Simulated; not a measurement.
The parent structure is HfRu in the CsCl type structure (space group Pm-3m, No. 221; a = 3.2088 Å; relaxed with 0.1 eV smearing).

One thing is altered: every lattice vector is shortened by 1.37 %, atoms relaxed at fixed cell.

Levels (PAW): PBEsol (420 eV, no spin-orbit coupling); PBEsol+SOC (420 eV, noncollinear with spin-orbit coupling).

The geometry is relaxed with PBEsol.

```
Item              Result
---------------  -------
PBEsol pressure  9.6 GPa
```

With PBEsol+SOC at the same geometry, the pressure drops by 0.3 GPa, from 9.6 GPa to 9.3 GPa.

Single points use the geometry relaxed with PBEsol. Differences between runs with and without spin-orbit coupling are approximate. The cells carry an imposed strain or load. Stability against distortions was not tested. The runs without spin-orbit coupling are not spin-polarised.
